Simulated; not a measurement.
**Mg2Ge, element substitutions**

The parent structure is Mg2Ge in the anti-fluorite structure (space group Fm-3m, No. 225).

```cif
data_Ge4Mg8
_chemical_formula_sum 'Ge4 Mg8'
_space_group_name_H-M_alt 'Fm-3m'
_space_group_IT_number 225
_space_group_name_Hall '-F 4 2 3'
_cell_length_a 6.42125
_cell_length_b 6.42125
_cell_length_c 6.42125
_cell_angle_alpha 90.000
_cell_angle_beta 90.000
_cell_angle_gamma 90.000
loop_
_atom_site_label
_atom_site_type_symbol
_atom_site_symmetry_multiplicity
_atom_site_Wyckoff_symbol
_atom_site_fract_x
_atom_site_fract_y
_atom_site_fract_z
_atom_site_occupancy
Ge1 Ge 4 a 0.00000 0.00000 0.00000 1
Mg1 Mg 8 c 0.25000 0.25000 0.25000 1
```
(The calculation used a cell of 3 atoms; values per cell refer to that cell.)

Each row replaces one element on all its sites; cell and atoms are relaxed.

Levels (PAW): PBE (420 eV, no SOC); PBEsol (420 eV, scalar-relativistic without spin-orbit coupling).

The base cell above is that of PBE; each level relaxes its own structures.

```json
[
 {"case": "Ge → Sn", "band gap, PBE": "zero", "band gap, PBEsol": "zero"},
 {"case": "Ge → As", "band gap, PBE": "zero", "band gap, PBEsol": "zero"},
 {"case": "Ge → C", "band gap, PBE": "0.74 eV", "band gap, PBEsol": "0.69 eV"}
]
```

The two levels differ by at most about 0.05 eV. They put the cases in the same order.

No phonon test of stability was made. Mg2As in this structure is a hypothetical phase; anti-fluorite Mg2C is known from high-pressure synthesis. The final runs are not spin-polarised. An odd electron count without spin: Mg2As. The zero gap of Mg2Sn is an error of these functionals: the real material is a narrow-gap semiconductor. Mg2Ge is a semiconductor too, and its gap also comes out too small at such levels.
